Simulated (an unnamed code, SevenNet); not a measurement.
For SiS₂ (I-42d, No. 122, 6 atoms in the cell; start COD 1528804; the formula has other measured phases), the machine-learned potential SevenNet-0 (trained on PBE and PBE+U data) gives:

* **equilibrium lattice constant a**: 5.653 Å
* **lattice parameter c**: 8.718 Å

Problem. What does r²SCAN+rVV10 in the unnamed code (plane waves, PAW) give for the same quantities?

Solution. 
- lattice constant a: 5.461 Å (drops by 3.4 %)
- lattice parameter c: 8.728 Å (goes up by 0.1 %)

Changes are worked out from the printed values.

Unless a cell is named, each level is at its own relaxed cell (SevenNet-0 23.22, r²SCAN+rVV10 21.69 Å³/atom).

Caveats: the relaxation could not lower the start's symmetry, so the cell can be a saddle point above a distorted one (SevenNet-0). The unnamed code's density-functional and Hartree–Fock values are scalar-relativistic unless marked +SOC, with PAW data made under PBE.

The unnamed code is a quantum-chemistry and plane-wave program.
